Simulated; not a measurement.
# Be2C: response to strain

Base system: Be2C (space group Fm-3m, No. 225; a = 4.3285 Å). Axes: x, y, z lie along the cube axes.

Strains are applied to the cell and any free atomic positions relax.

Method: DFT with PBE, PAW potentials and a 420 eV plane-wave cutoff, scalar-relativistic without spin-orbit coupling.

Notes on the quantities. energy relative to the base: free energy F.

```json
[
 {"uniaxial strain ε_zz (%)": "-3", "energy relative to the base (meV/atom)": "11.3"},
 {"uniaxial strain ε_zz (%)": "-2.5", "energy relative to the base (meV/atom)": "7.8"},
 {"uniaxial strain ε_zz (%)": "-2", "energy relative to the base (meV/atom)": "4.9"},
 {"uniaxial strain ε_zz (%)": "-1.5", "energy relative to the base (meV/atom)": "2.8"},
 {"uniaxial strain ε_zz (%)": "-1", "energy relative to the base (meV/atom)": "?"},
 {"uniaxial strain ε_zz (%)": "-0.5", "energy relative to the base (meV/atom)": "0.3"},
 {"uniaxial strain ε_zz (%)": "0", "energy relative to the base (meV/atom)": "0.0"}
]
```

**Question.** Fit ΔE = Aε² + Bε³ (ε in %) to the rows shown and predict the withheld row.

**Answer.** Least squares on the printed values gives A = 1.20 and B = -0.019 meV/atom (largest residual 0.0 meV/atom); this predicts 1.2 meV/atom, and the run gives 1.2 meV/atom, in agreement.

No phonon test of stability was made.
